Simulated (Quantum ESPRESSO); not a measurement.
Sensitivity of a calculation on SiC (P6_3mc, 12 atoms in the cell) to its settings

```
CELL_PARAMETERS angstrom
      3.10954     0.00000     0.00000
     -1.55477     2.69294     0.00000
      0.00000     0.00000    15.25963
ATOMIC_POSITIONS crystal
  Si 0.33333 0.66667 0.83299
  Si 0.66667 0.33333 0.33299
  Si 0.66667 0.33333 0.66650
  Si 0.33333 0.66667 0.16650
  Si 0.00000 0.00000 0.49973
  Si 0.00000 0.00000 0.99973
  C  0.00000 0.00000 0.87437
  C  0.00000 0.00000 0.37437
  C  0.33333 0.66667 0.70800
  C  0.66667 0.33333 0.20800
  C  0.66667 0.33333 0.54152
  C  0.33333 0.66667 0.04152
```

Base run A: PBE, GBRV 1.5 ultrasoft (PBE) pseudopotentials in Quantum ESPRESSO, self-consistent single point.

Its settings: ecutwfc = 40 Ry; ecutrho = 200 Ry; occupations = fixed; potentials = {Si: si_pbe_v1.uspp.F.UPF, C: c_pbe_v1.2.uspp.F.UPF}; K_POINTS = automatic 6 6 2 0 0 0; nbnd = 28; conv_thr = 1e-09 Ry; mixing_beta = 0.7.

The starting cell comes from a database of computed structures (which also holds hypothetical and non-ambient phases and stackings), without a prior relaxation at this level. Its lattice was rescaled by a random factor within 2.5 % of one. In the base run, with a pressure of about -3 GPa the cell is away from its equilibrium volume at this level.

ΔF is the free energy per atom less that of run A. A dash stands where there is no value to compare (another energy zero or no entropy term, no result, no spin, no clean gap, or a mesh too coarse for one). Total energies depend on the potentials, the functional and any Hubbard or dispersion term, so they are compared only between runs that share all of them.

Run A gave: pressure (GPa) -3.19; largest force (eV/Å) 0.005; gap on the mesh (eV) 2.040; k-points 14; valence electrons 48.

Runs:
- B: vdw_corr: default → grimme-d3; dftd3_version: default → 4; dftd3_threebody: default → false [PBE-D3(BJ)]
- C: conv_thr: 1e-09 Ry → 7.3e-08 Ry
- D: ecutwfc: 40 Ry → 24 Ry; ecutrho: 200 Ry → 120 Ry
- E: input_dft: default → wc [Wu-Cohen GGA]
- F: nbnd: 28 → 40
- G: ecutrho: 200 Ry → 400 Ry
- H: 1 x 1 x 2 supercell, mesh divided to match; nbnd: 28 → 52; K_POINTS: automatic 6 6 2 0 0 0 → automatic 6 6 1 0 0 0
- I: ecutwfc: 40 Ry → 85 Ry; ecutrho: 200 Ry → default; pseudopotentials: {Si: si_pbe_v1.uspp.F.UPF, C: c_pbe_v1.2.uspp.F.UPF} → {Si: Si.upf, C: C.upf} [PseudoDojo standard norm-conserving (PBE)]
- J: conv_thr: 1e-09 Ry → 1e-07 Ry

Problem. What does run B change against A?

Solution. The pressure goes from -3.19 to -7.59 GPa, the largest force stays at 0.005 eV/Å and the gap on the mesh stays at 2.040 eV.

```tsv
run	ΔF (meV/atom)	pressure (GPa)	largest force (eV/Å)	gap on the mesh (eV)	k-points	valence electrons
A	0.00	-3.19	0.005	2.040	14	48
B	–	-7.59	0.005	2.040	14	48
C	0.00	-3.18	0.005	2.040	14	48
D	11.9	-4.25	0.005	2.038	14	48
E	–	-5.18	0.008	1.932	14	48
F	0.00	-3.19	0.005	2.040	14	48
G	-0.04	-3.19	0.005	2.040	14	48
H	0.00	-3.19	0.005	2.040	7	96
I	–	-2.90	0.005	2.034	14	48
J	0.00	-3.18	0.005	2.040	14	48
```
